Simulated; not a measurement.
Start from BaTe in the rock salt structure (space group Fm-3m, No. 225; a = 7.064 Å). Axes: x, y, z lie along the cube axes.

Method: PBE (plane waves to 420 eV, PAW, spin-orbit coupling left out).

Perturbation: the cell is stretched by 2.50 % along z with no lateral relaxation; the atoms relax in the strained cell.

Question: Predict the stress tensor and what it implies for the stiffness.

Answer: Stress of the strained cell less that of the base (GPa, compression positive):
```
  -0.23    0.00    0.00
   0.00   -0.23    0.00
   0.00    0.00   -1.41
```

Then −Δσ_ii/ε with ε = 0.0250 gives secant stiffness values (nonlinear terms included at this strain): C33 ≈ 56 GPa.

As a check, the harmonic strain energy −½ V₀ Δσ:ε is 4.8 meV/atom; the computed energy rise is 5.1 meV/atom.

No phonon test of stability was made.

The program is a code for electronic structure.
